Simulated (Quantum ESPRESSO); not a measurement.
# Several settings converged on GaN (zinc blende with one atom displaced, hence R3m; 2 atoms in the cell)

```yaml
crystal:
  lattice:
    - [1.59007, -0.91803, 2.59658]
    - [0.00000, 1.83606, 2.59658]
    - [-1.59007, -0.91803, 2.59658]
  atoms:
    - { symbol: Ga, position: [0.00642, 0.00642, 0.00642] }
    - { symbol: N, position: [0.25000, 0.25000, 0.25000] }
```

Base method: PBE, SSSP 1.1.2 efficiency (PBE) pseudopotentials (plane waves; Quantum ESPRESSO).

Base settings: ecutwfc = 70 Ry; ecutrho = 560 Ry; occupations = smearing; smearing = fermi-dirac; degauss = 0.00147 Ry; potentials = {Ga: Ga.pbe-dn-kjpaw_psl.1.0.0.UPF, N: N.pbe-n-radius_5.UPF}; K_POINTS = automatic 5 5 5 0 0 0; conv_thr = 1e-11 Ry.

The count of work is k-points × plane waves × bands × iterations; it is no time. Core times come from one kind of shared machine, to one figure; runs under 30 s give none.

**The k-point mesh**

The second cell is the first with its lattice scaled by 0.98.

Only quantities that move along the ladder and can be compared are tabulated.

| K_POINTS | free energy less the last step's (meV/atom) | energy of the compressed cell less the first (meV/atom) | pressure (GPa) | largest difference of a force vector from the last step's (eV/Å) | gap on the mesh (eV) | count of work / last | core time / last (rough) |
|---|---|---|---|---|---|---|---|
| automatic 2 2 2 0 0 0 | 863.99 | 69.91 | 9.57 | 0.019 | 1.495 | 0.0098 | 0.06 |
| automatic 4 4 4 0 0 0 | 31.85 | 54.85 | 5.99 | 0.001 | 1.714 | 0.029 | 0.07 |
| automatic 5 5 5 0 0 0 | 8.04 | 54.83 | 5.99 | 0.000 | 1.728 | 0.039 | 0.07 |
| automatic 7 7 7 0 0 0 | 0.73 | 55.04 | 6.05 | 0.000 | 1.733 | 0.082 | 0.1 |
| automatic 9 9 9 0 0 0 | 0.12 | 55.09 | 6.07 | 0.000 | 1.733 | 0.20 | 0.2 |
| automatic 11 11 11 0 0 0 | 0.02 | 55.15 | 6.07 | 0.000 | 1.734 | 0.36 | 0.4 |
| automatic 13 13 13 0 0 0 | -0.01 | 55.17 | 6.08 | 0.000 | 1.734 | 0.51 | 0.6 |
| automatic 16 16 16 0 0 0 | 0.00 | 55.16 | 6.08 | 0.000 | 1.734 | 1.0 | 1 |

Coarsest K_POINTS that holds the pressure within 0.05 GPa of the last step, with all finer ones: automatic 7 7 7 0 0 0, at 0.082 of the last step's count of work and about 0.1 of the last step's time; the step before is off by 0.09 GPa.

Coarsest K_POINTS that holds the forces within 0.005 eV/Å of the last step, with all finer ones: automatic 4 4 4 0 0 0, at 0.029 of the last step's count of work and about 0.07 of the last step's time; the step before is off by 0.019 eV/Å.

Coarsest K_POINTS that holds the energy of the compressed cell less the first within 2 meV/atom of the last step, with all finer ones: automatic 4 4 4 0 0 0, at 0.029 of the last step's count of work and about 0.07 of the last step's time; the step before is off by 15 meV/atom.

The energy difference between the two cells stays within 1 meV/atom of the last step's from automatic 4 4 4 0 0 0 on, the total only from automatic 7 7 7 0 0 0 on: much of the error is common to both cells and cancels.

**The SCF threshold**

The mesh stays at the base's, so the ladder's end is converged at best in this setting alone.

Only quantities that move along the ladder and can be compared are tabulated.

```csv
conv_thr,free energy less the last step's (meV/atom),pressure (GPa),largest difference of a force vector from the last step's (eV/Å),gap on the mesh (eV),count of work / last,core time / last (rough)
0.0073 Ry,32.07,-11.90,0.306,1.610,0.16,–
0.00073 Ry,1.00,8.82,0.002,1.726,0.27,–
7.3e-05 Ry,0.19,5.79,0.015,1.727,0.37,0.4
7.3e-06 Ry,0.19,5.79,0.015,1.727,0.37,0.5
7.3e-07 Ry,0.00,5.94,0.016,1.727,0.41,–
7.3e-09 Ry,0.00,5.99,0.000,1.728,0.57,0.5
1e-11 Ry,0.00,5.99,0.000,1.728,0.63,0.6
7.3e-12 Ry,0.00,5.99,0.000,1.728,0.63,0.7
7.3e-14 Ry,0.00,5.99,0.000,1.728,1.0,1
```

Coarsest conv_thr that holds the forces within 0.01 eV/Å of the last step, with all finer ones: 7.3e-09 Ry; the step before is off by 0.016 eV/Å.

Coarsest conv_thr that holds the free energy within 2 meV/atom of the last step, with all finer ones: 0.00073 Ry, at 0.27 of the last step's count of work; the step before is off by 32 meV/atom.

Coarsest conv_thr that holds the pressure within 1 GPa of the last step, with all finer ones: 7.3e-05 Ry, at 0.37 of the last step's count of work and about 0.4 of the last step's time; the step before is off by 2.8 GPa.

Agreement between neighbours is no proof of convergence here: 7.3e-05 Ry and 7.3e-06 Ry stopped at the same SCF iteration, as their equal counts of work show, so they give the same pressure, about 0.20 GPa from the last step.

On the base run: the starting cell has typed, rounded lattice constants, without a prior relaxation at this level. Its lattice was rescaled by up to half a per cent. One atom was moved a little off its site on purpose. In the base run, with a pressure of about 6 GPa the cell is away from its equilibrium volume at this level.
